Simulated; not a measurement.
Take PbO (space group P4/nmm, No. 129; a = 4.034 Å, c = 4.994 Å; layered, stacked along the Cartesian z axis) as the base. Axes: x, y, z lie along a, b, c of the conventional cell.

Calculations: PBE-D3(BJ), PAW, 420 eV (spin-orbit coupling left out).

One thing is altered: the cell is scaled by 0.9760 in all directions; the atoms relax in the strained cell.

**Question.** Predict the stress tensor and what it implies for the stiffness.

**Answer.** Stress of the strained cell less that of the base (GPa, compression positive):
```
   4.17    0.00    0.00
   0.00    4.17    0.00
   0.00    0.00    1.70
```

Then B = −ΔP/(ΔV/V₀) with ΔV/V₀ = -0.0703 gives secant stiffness values (nonlinear terms included at this strain): B (at held cell shape, above the free-shape value) ≈ 48 GPa.

As a check, the harmonic strain energy −½ V₀ Δσ:ε is 15 meV/atom; the computed energy rise is 14 meV/atom.

No phonon test of stability was made. The program warned that a D3 coordination switch lies within reach, so dispersion energies are less smooth here.
